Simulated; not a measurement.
**BeS: uniaxial strain ε_xx = −1.09 %**

Base system: BeS in the zinc blende structure (space group F-43m, No. 216; a = 4.876 Å). Axes: x, y, z lie along the cube axes.

Modification: uniaxial strain ε_xx = −1.09 %, all other strain components held at zero; the atoms relax in the strained cell.

Calculations: PBE (PAW, scalar-relativistic without spin-orbit coupling), earlier PAW set. Γ-centred 12×12×12 mesh, Fermi–Dirac width 0.05 eV.

| quantity | base | changed | shift |
|---|---|---|---|
| volume per atom | 14.49 Å³ | 14.33 Å³ | -0.16 Å³ |
| space group | F-43m (No. 216) | I-4m2 (No. 119) | – |
| energy relative to the base (free energy F) | 0 meV/atom | +0.9 meV/atom | +0.9 meV/atom |
| pressure (mean of the normal stresses, compression positive) | 0.00 GPa | 1.04 GPa | +1.04 GPa |
| band gap | 3.15 eV | 3.03 eV | -0.12 eV |
| gap character | – | indirect, Γ → M | – |
| smallest direct gap | 5.61 eV | 5.61 eV | -0.006 eV |
| electron mass | 0.84 mₑ along k, 0.29 mₑ across (at X) | 0.80 mₑ along k, 0.29 mₑ across (at X) | – |
| hole mass | – | 0.34 mₑ along x, 0.56 mₑ across (at Γ) | – |
| valence-band top at Γ (three highest levels, from the VBM) | 0.00, 0.00, 0.00 eV | 0.00, -0.06, -0.06 eV | – |
| stress (xx, yy, zz, yz, xz, xy; compression positive) | – | (1.74, 0.69, 0.69, 0.00, 0.00, 0.00) GPa | – |

Final structure:

```
BeS
1.0
    0.00000     2.43784     2.43784
    2.41127     0.00000     2.43784
    2.41127     2.43784     0.00000
S Be
1 1
Direct
  0.75000   0.75000   0.75000
  0.00000   0.00000   0.00000
```

Cost of the whole job for the changed cell (relaxation, final SCF and bands): about 22 core-seconds (a rough figure).

Masses are band curvatures over ±0.01 Å⁻¹ around the edge. Along k means along the line from Γ to the band edge. Stability against distortions was not tested. Labels are those of the standard path for the cell's own space group.
